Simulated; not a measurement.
Consider BeS in the zinc blende structure (space group F-43m, No. 216; a = 4.838 Å). Axes: x, y, z lie along the cube axes.

Structures relaxed with PBEsol, spin-orbit coupling left out.

Base:

Simulated powder pattern, Cu Kα, λ = 1.54184 Å (kinematic, ideal powder, no thermal factors, no anomalous dispersion; the 8 strongest lines at most, above 2 %, up to 2θ = 90°):

```
2θ (°)  I/Imax (%)    hkl
------  ----------  -----
32.04          100  (111)
37.17           30  (200)
53.58           40  (220)
63.81           34  (311)
67.01          6.1  (222)
79.19          6.4  (400)
87.99           15  (331)
```

After one change:

Simulated powder pattern, Cu Kα, λ = 1.54184 Å (kinematic, ideal powder, no thermal factors, no anomalous dispersion; the 8 strongest lines at most, above 2 %, up to 2θ = 90°):

```csv
2θ (°),I/Imax (%)
32.10,100
37.17,20
37.36,10
53.58,13
53.72,26
63.84,23
64.10,11
88.25,9.9
```

Problem. Name the change that was made.
A. uniaxial strain ε_zz = +0.50 %
B. uniaxial strain ε_zz = −2.50 %
C. uniaxial strain ε_zz = −0.50 %
D. uniaxial strain ε_zz = −3.00 %

Solution. C, uniaxial strain ε_zz = −0.50 %. Its volume per atom is 14.08 Å³ against 14.16 Å³, and its space group is I-4m2 (No. 119).

Stability against distortions was not tested.
